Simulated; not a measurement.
Consider a 32-atom cell of (Al,Ga,In)As started in the zinc blende structure, site fractions Al 0.375, Ga 0.375, In 0.250, short-range order -0.08 among the nearest mixed sites of the first mixed sublattice (0 is random, a negative value favours unlike neighbours), space group P1 at the end. Its start:

```xyz
32
Lattice="-5.8552 5.8563 5.8558 5.8554 -5.8565 5.8562 5.8551 5.8563 -5.8560" Properties=species:S:1:pos:R:3 pbc="T T T"
Al     5.8301     2.9133    -2.9121
Al     5.8421     0.0260    -0.0148
In     5.8262    -2.9245     2.9236
Ga     2.9193     5.8557    -2.9887
Ga     0.0004    -0.0182     0.0068
Al     2.9709     2.8756    -0.0068
Al     2.9177    -0.0065     2.9202
Ga     5.8761     2.9369     2.9334
Ga     2.9038    -2.9558     5.8535
In     0.0022     5.8963     0.0022
In     0.0368     2.9312     2.9229
Al     2.9289     5.8498     2.9278
In     0.0049    -0.0459     5.8593
Ga     2.9457     2.9667     5.8499
Al    -2.9085     5.8701     3.0022
Ga    -2.9607     2.9635     5.8670
As     1.5346    -1.5433     4.2850
As     7.2868     1.4527     1.4545
As     1.6303     4.3824    -1.4499
As    -1.6232     1.4667     4.3948
As     1.5521     1.3850     1.3831
As     4.2962     4.3121     1.5475
As     4.3093     1.5319     4.2931
As    -4.4003     4.3993     4.3752
As    -1.6311     4.3993     1.4709
As     1.5339     7.3988     1.5723
As     1.5262     4.4966     4.4744
As     4.3163    -4.4837     4.4645
As     1.6306     1.4563     7.3246
As     4.4271     4.3807    -4.3821
As     4.4083     1.4654    -1.4646
As     4.3301    -1.3604     1.3822
```

The mixing enthalpy is taken against the end members in the zinc blende type, relaxed in the same cell and mesh.

The numbers are results of PBE (plane waves to 420 eV, PAW), not measurements. No spin–orbit coupling; PBE gaps are too small against experiment. Its k-point mesh 3×3×3, Fermi–Dirac width 0.01 eV.

```json
[
 {"end member": "AlAs", "weight": "0.375", "volume per atom (Å³)": "23.52", "PBE gap (eV)": "1.51"},
 {"end member": "GaAs", "weight": "0.375", "volume per atom (Å³)": "23.70", "PBE gap (eV)": "0.16"},
 {"end member": "InAs", "weight": "0.250", "volume per atom (Å³)": "29.65", "PBE gap (eV)": "0.00"}
]
```

**Question.** Predict the alloy's volume, bond lengths, mixing enthalpy and gap.

**Answer.** 
* **volume per atom**: 24.96 Å³
* **Al–As bonds (within 1.22 times the sum of covalent radii)**: 2.492 Å on average, from 2.471 to 2.519 (24)
* **As–Ga bonds (within 1.22 times the sum of covalent radii)**: 2.500 Å on average, from 2.481 to 2.526 (24)
* **As–In bonds (within 1.22 times the sum of covalent radii)**: 2.644 Å on average, from 2.631 to 2.657 (16)
* **mixing enthalpy per site of the mixed sublattice**: 27 meV
* **departure of the mean lattice parameter from Vegard's line**: under 0.15 %, inside the noise of the relaxations
* **PBE gap over the mesh and listed points off it**: 0.47 eV
